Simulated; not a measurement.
Consider a (001) superlattice of 6 double layers of HgSe and 6 of HgTe (both in the zinc blende type), in-plane lattice that of HgSe; the cell holds Hg12Se6Te6. Offsets are the edge of HgTe less that of HgSe.

Methods: PBE (plane waves to 420 eV, PAW); HSE06 (plane waves to 420 eV, PAW); HSE06 with spin-orbit coupling (plane waves to 420 eV, PAW). Geometries and values that name no level are of the first. Values not marked SOC have no spin–orbit coupling. Its k-point mesh 7×7×1, Fermi–Dirac width 0.01 eV. HSE06 ran on meshes of its own (4×4×1, 5×5×3, 4×4×3); its edges and gaps are taken over the mesh and over extra points off it, mostly where PBE has its edges.

Problem. Predict its period, gap and band alignment.

Solution. 
| Property | Value |
|---|---|
| period | 40.27 Å |
| in-plane lattice vector | 4.428 Å |
| PBE gap of the superlattice over the mesh and listed points off it | under 0.05 eV |
| HSE06 gap of the superlattice over the mesh and listed points off it | under 0.05 eV |
| HSE06+SOC gap of the superlattice over the mesh and listed points off it | under 0.05 eV |
| valence offset with the HSE06 line-up | +0.40 eV |
| valence offset (HSE06+SOC) | +0.47 eV |
